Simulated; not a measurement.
Starting structure for Sn on the 1x1 (111) surface of fcc Ni, ferromagnetic, one in a 2x2 cell, started at the site 'bridge Ni-Ni (span 2.5 Å)'.

```
CELL_PARAMETERS angstrom
      4.97715     0.00000     0.00000
     -2.48857     4.31034     0.00000
      0.00000     0.00000    25.50000
ATOMIC_POSITIONS crystal
  Ni 0.16667 0.33333 0.38155
  Ni 0.16667 0.83333 0.38155
  Ni 0.66667 0.33333 0.38155
  Ni 0.66667 0.83333 0.38155
  Ni 0.33333 0.16667 0.46024
  Ni 0.33333 0.66667 0.46024
  Ni 0.83333 0.16667 0.46024
  Ni 0.83333 0.66667 0.46024
  Ni 0.00000 0.00000 0.53976
  Ni 0.00000 0.50000 0.53976
  Ni 0.50000 0.00000 0.53976
  Ni 0.50000 0.50000 0.53976
  Ni 0.16667 0.33333 0.61845
  Ni 0.16667 0.83333 0.61845
  Ni 0.66667 0.33333 0.61845
  Ni 0.66667 0.83333 0.61845
  Sn 0.16667 0.08333 0.71257
```

Computed with PBE (plane waves to 420 eV, PAW).

Set-up: 17 atoms, 6.0 Å thick at the start under the adsorbate (thin: gaps and levels are the slab's own); mesh 7x7x1; 0.1 eV smearing; dipole correction on; 8 atoms held, the rest relaxed; start symmetry kept, larger cells not searched; spin-polarised, no spin-orbit, no U, no dispersion correction. Held atoms (counted from 1): 1, 2, 3, 4, 5, 6, 7, 8.

Which atoms move most when this structure relaxes, how far, and what energy is gained?

the energy falls by 0.38 eV. The run ends with a moment of 9.2 μB a cell. At the end it is bonded to 3 Ni. In PBE it is, or lies within 0.03 eV of, the lowest of the starts that converged. Moves over a fifth of the largest (Å, atoms counted from 1):

| atom | Δx | Δy | Δz |
|---|---|---|---|
| Sn17 | 0.61 | 0.35 | -0.31 |

Path of the relaxation:

| step | E − E_final (eV) | largest force component (eV/Å) |
|---|---|---|
| 1 | 0.379 | 1.755 |
| 2 | 0.113 | 0.503 |
| 3 | 0.072 | 0.226 |
| 4 | 0.051 | 0.143 |
| 5 | 0.025 | 0.112 |
| 6 | 0.003 | 0.038 |
| 7 | 0.000 | 0.006 |
